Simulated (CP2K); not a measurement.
# How a calculation on InAgO₂ (R-3m, 4 atoms in the cell) responds to its settings

```yaml
crystal:
  lattice:
    - [6.57087, 0.00000, 0.00000]
    - [5.75383, 3.17330, 0.00000]
    - [5.75383, 1.48147, 2.80626]
  atoms:
    - { symbol: Ag, position: [0.00000, 0.00000, 0.00000] }
    - { symbol: O, position: [0.11000, 0.11000, 0.11000] }
    - { symbol: O, position: [0.89000, 0.89000, 0.89000] }
    - { symbol: In, position: [0.50000, 0.50000, 0.50000] }
```

Base run A: PBEsol, GPW, DZVP-MOLOPT-SR-GTH basis, GTH-PBE potentials (GTH_POTENTIALS) in CP2K, self-consistent single point.

Its settings: CUTOFF = 500 Ry; REL_CUTOFF = 50 Ry; SMEAR/METHOD = FERMI_DIRAC; ELECTRONIC_TEMPERATURE = 1160.45 K; KPOINTS/SCHEME = MONKHORST-PACK 5 5 5; XC_FUNCTIONAL = PBE:PBESOL; Ag/BASIS_SET = DZVP-MOLOPT-SR-GTH-q11; Ag/POTENTIAL = GTH-PBE-q11; O/BASIS_SET = DZVP-MOLOPT-SR-GTH-q6; O/POTENTIAL = GTH-PBE-q6; In/BASIS_SET = DZVP-MOLOPT-SR-GTH-q13; In/POTENTIAL = GTH-PBE-q13; METHOD = GPW; EPS_DEFAULT = 1e-11; NGRIDS = 5; SCF_GUESS = ATOMIC; EPS_SCF = 1e-06; MAX_SCF = 100; ADDED_MOS = 7; MIXING/METHOD = BROYDEN_MIXING.

The starting cell comes from a database of published, mostly measured structures (it also holds non-ambient and calculated ones), without a prior relaxation at this level. Values carry the incompleteness of an atom-centred basis. The potentials were made for another functional than the one used. In the base run, with a pressure of about 3 GPa the cell is away from its equilibrium volume at this level. The run gives no clean gap (levels at the Fermi energy touch, overlap or are partly filled at this smearing), which alone does not show that the compound is a metal. Without a gap this mesh is coarse (it stands for a supercell whose shortest vector is 16 Å).

ΔF is the free energy per atom less that of run A. A dash stands where there is no value to compare (another energy zero or no entropy term, no result, no spin, no clean gap, or a mesh too coarse for one). Total energies depend on the potentials, the functional and any Hubbard or dispersion term, so they are compared only between runs that share all of them.

Run A gave: pressure (GPa) 3.07; largest force (eV/Å) 0.191; basis size 76.

Runs:
- B: Ag/BASIS_SET: DZVP-MOLOPT-SR-GTH-q11 → SZV-MOLOPT-SR-GTH-q11; O/BASIS_SET: DZVP-MOLOPT-SR-GTH-q6 → SZV-MOLOPT-SR-GTH-q6; In/BASIS_SET: DZVP-MOLOPT-SR-GTH-q13 → SZV-MOLOPT-SR-GTH-q13
- C: Ag/BASIS_SET: DZVP-MOLOPT-SR-GTH-q11 → DZVP-MOLOPT-PBE-GTH-q11; O/BASIS_SET: DZVP-MOLOPT-SR-GTH-q6 → DZVP-MOLOPT-PBE-GTH-q6; In/BASIS_SET: DZVP-MOLOPT-SR-GTH-q13 → DZVP-MOLOPT-PBE-GTH-q13; the potentials of the same names come from another file: GTH_POTENTIALS → POTENTIAL_UZH
- D: Ag/BASIS_SET: DZVP-MOLOPT-SR-GTH-q11 → TZVP-MOLOPT-PBE-GTH-q11; O/BASIS_SET: DZVP-MOLOPT-SR-GTH-q6 → TZVP-MOLOPT-PBE-GTH-q6; In/BASIS_SET: DZVP-MOLOPT-SR-GTH-q13 → TZVP-MOLOPT-PBE-GTH-q13; the potentials of the same names come from another file: GTH_POTENTIALS → POTENTIAL_UZH

**Question.** What does run B change against A?

**Answer.** The free energy goes up by 564 meV/atom, the pressure goes from 3.07 to 10.85 GPa and the largest force goes from 0.191 to 0.368 eV/Å.

**Question.** What does run C change against A?

**Answer.** The pressure goes from 3.07 to 3.22 GPa and the largest force goes from 0.191 to 0.238 eV/Å.

**Question.** What does run D change against A?

**Answer.** The pressure goes from 3.07 to 2.75 GPa and the largest force goes from 0.191 to 0.256 eV/Å.

| run | ΔF (meV/atom) | pressure (GPa) | largest force (eV/Å) | basis size |
|---|---|---|---|---|
| A | 0.00 | 3.07 | 0.191 | 76 |
| B | 563.6 | 10.85 | 0.368 | 26 |
| C | – | 3.22 | 0.238 | 76 |
| D | – | 2.75 | 0.256 | 102 |
